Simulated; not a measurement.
## PBE against r2SCAN: CsGeBr3, pressure −2 GPa

Consider CsGeBr3 in the cubic perovskite structure (space group Pm-3m, No. 221; a = 5.609 Å; a cell from a computed database, its experimental status unchecked).

(Cell as relaxed with PBE.)

Levels (PAW): PBE (420 eV, no spin-orbit coupling); r2SCAN (500 eV, spin-orbit coupling left out).

Each level relaxes its own structure.

```tsv
base	PBE	r2SCAN
volume per atom	35.30 Å³	34.08 Å³
lattice parameter a	5.609 Å	5.544 Å
band gap	0.76 eV	0.71 eV
```

The change: hydrostatic tension (pressure −2 GPa).

| quantity | PBE | r2SCAN |
|---|---|---|
| band gap | 1.18 eV | [?] |
| volume per atom | 39.57 Å³ | [?] |
| shift of the gap caused by the change | +0.43 eV | [?] |

Task: Given the PBE results, estimate those of r2SCAN.

Result: 
- band gap, r2SCAN: 1.14 eV
- volume per atom, r2SCAN: 37.48 Å³
- shift of the gap caused by the change, r2SCAN: +0.43 eV

PBE's band gap lies 0.04 eV above r2SCAN's; PBE's volume per atom lies 2.09 Å³ above r2SCAN's (5.6 %); the two agree on the shift of the gap caused by the change. Neither level is exact; r2SCAN is the comparison here, not a measurement.

Load acts through the strain it causes; cell and atoms are relaxed under it. Whether these cells are dynamically stable was not tested. Many cubic perovskites are stable only at high temperature; tilts and polar distortions were not tested.
